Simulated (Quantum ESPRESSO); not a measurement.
**Variants of one calculation on SnSO₄ (P-1, 24 atoms in the cell)**

```
SnSO4
1.0
    5.20122     0.00000     0.00000
   -0.74026     7.43125     0.00000
   -0.18746    -1.74148    10.60732
Sn S O
4 4 16
Direct
  0.28982   0.27483   0.14286
  0.71018   0.72517   0.85714
  0.30423   0.29915   0.63696
  0.69577   0.70085   0.36304
  0.21254   0.77181   0.08228
  0.78746   0.22819   0.91772
  0.75065   0.18570   0.40795
  0.24935   0.81430   0.59205
  0.15207   0.73874   0.70289
  0.84793   0.26126   0.29711
  0.31364   0.96934   0.11537
  0.68636   0.03066   0.88463
  0.46556   0.70352   0.53898
  0.53444   0.29648   0.46102
  0.95560   0.19590   0.50936
  0.04440   0.80410   0.49064
  0.35550   0.68325   0.97177
  0.64450   0.31675   0.02823
  0.75931   0.32418   0.80804
  0.24069   0.67582   0.19196
  0.36470   0.00936   0.62939
  0.63530   0.99064   0.37061
  0.07296   0.24340   0.95616
  0.92704   0.75660   0.04384
```

Base run A: PBEsol, GBRV 1.5 ultrasoft (PBESOL) pseudopotentials (Quantum ESPRESSO), self-consistent single point.

Its settings: ecutwfc = 40 Ry; ecutrho = 200 Ry; occupations = smearing; smearing = fd; degauss = 0.0036749 Ry; potentials = {Sn: sn_pbesol_v1.4.uspp.F.UPF, S: s_pbesol_v1.4.uspp.F.UPF, O: o_pbesol_v1.2.uspp.F.UPF}; K_POINTS = automatic 3 2 2 0 0 0; conv_thr = 1e-10 Ry; mixing_beta = 0.5.

The starting cell comes from a database of computed structures (which also holds hypothetical and non-ambient phases and stackings), without a prior relaxation at this level. Its lattice was rescaled by a random factor within 2.5 % of one. In the base run, with a pressure of about -4 GPa the cell is away from its equilibrium volume at this level.

ΔF is the free energy per atom less that of run A. 

Run A gave: pressure (GPa) -4.11; largest force (eV/Å) 0.563; gap on the mesh (eV) 3.703.

Runs:
- B: nosym: default → true
- C: lattice scaled by 0.97; ecutwfc: 40 Ry → 24 Ry; ecutrho: 200 Ry → 120 Ry
- D: ecutrho: 200 Ry → 240 Ry
- E: diago_full_acc: default → true
- F: mixing_beta: 0.5 → 0.2; mixing_mode: default → local-TF
- G: mixing_ndim: default → 12

Q: What does run C change against A?

A: The free energy goes up by 912 meV/atom, the pressure goes from -4.11 to -32.28 GPa, the largest force goes from 0.563 to 2.380 eV/Å and the gap on the mesh goes from 3.703 to 3.726 eV. The rise in energy and the strongly negative pressure come mainly from the cutoff of 24 Ry, which is far too low here: the incomplete basis adds a false negative (Pulay) stress. Compression alone would raise the pressure.

| run | ΔF (meV/atom) | pressure (GPa) | largest force (eV/Å) | gap on the mesh (eV) |
|---|---|---|---|---|
| A | 0.00 | -4.11 | 0.563 | 3.703 |
| B | 0.00 | -4.11 | 0.563 | 3.703 |
| C | 911.9 | -32.28 | 2.380 | 3.726 |
| D | -0.10 | -4.12 | 0.563 | 3.703 |
| E | 0.00 | -4.11 | 0.563 | 3.703 |
| F | 0.00 | -4.11 | 0.563 | 3.703 |
| G | 0.00 | -4.11 | 0.563 | 3.703 |
